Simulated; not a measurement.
Consider a (11-20) superlattice of 7 layers of GaAs and 7 of ZnS (both in the wurtzite type), in-plane lattice that of GaAs; the cell holds Ga14As14Zn14S14 (GaAs and ZnS held in this type, which need not be the stable form). Offsets are the edge of ZnS less that of GaAs.

Levels used, each named beside its values: PBE (plane waves to 420 eV, PAW); HSE06 (plane waves to 420 eV, PAW). Geometries and values that name no level are of the first. Spin–orbit coupling is left out; PBE gaps are too small against experiment. Its k-point mesh 5×5×1, Fermi–Dirac width 0.01 eV. HSE06 ran on meshes of its own (3×3×1, 3×3×5); its edges and gaps are taken over the mesh and over extra points off it, mostly where PBE has its edges.

**Question.** Predict its period, gap and band alignment.

**Answer.** period: 27.20 Å
in-plane lattice vector: 7.013 Å
strain of bulk ZnS held on this lattice, in plane and along the normal: +5.30 and +5.84 %, then -3.34 %
PBE gap of the superlattice over the mesh and listed points off it: 0.38 eV
HSE06 gap of the superlattice over the mesh and listed points off it: 1.21 eV
valence offset, ZnS less GaAs (PBE): -1.05 eV
valence offset, ZnS less GaAs (HSE06 edges on the PBE line-up): -1.36 eV
conduction offset, ZnS less GaAs (HSE06 edges on the PBE line-up): +0.15 eV
alignment (HSE06 edges on the PBE line-up): type I (straddling)
valence offset with the HSE06 line-up: -1.40 eV
conduction offset with the HSE06 line-up: +0.11 eV
